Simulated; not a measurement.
**Response to strain in GaN**

Base system: GaN in the wurtzite structure (space group P6_3mc, No. 186; a = 3.218 Å, c = 5.243 Å). Axes: x lies along a and z along c of the hexagonal cell.

Strains are applied to the cell and any free atomic positions relax.

The values are results of an electronic-structure code, PBE, PAW, cutoff 420 eV, scalar-relativistic without spin-orbit coupling, not measurements.

| case | hole mass | band gap | electron mass |
|---|---|---|---|
| base | – | 1.71 eV | 0.14 mₑ along c, 0.16 mₑ across (at Γ) |
| uniaxial strain ε_xx = +0.60 % | 0.16 mₑ along y, 2.2 mₑ across (at Γ) | 1.66 eV | 0.14 mₑ along z, 0.16 mₑ across (at Γ) |
| uniaxial strain ε_xx = +1.20 % | 0.16 mₑ along y, 2.9 mₑ across (at Γ) | 1.62 eV | 0.14 mₑ along z, 0.15 mₑ across (at Γ) |
| uniaxial strain ε_xx = +1.80 % | 1.1 mₑ along x, 0.14 mₑ along y, 2.2 mₑ along z (at Γ) | 1.57 eV | 0.14 mₑ along z, 0.15 mₑ across (at Γ) |
| uniaxial strain ε_xx = +2.40 % | 0.15 mₑ along y, 2.2 mₑ across (at Γ) | 1.52 eV | 0.13 mₑ along z, 0.15 mₑ across (at Γ) |
| uniaxial strain ε_xx = +3.00 % | 0.15 mₑ along y, 2.2 mₑ across (at Γ) | 1.48 eV | 0.13 mₑ along z, 0.14 mₑ across (at Γ) |

Effective masses come from finite differences of ±0.01 Å⁻¹. No phonon test of stability was made.
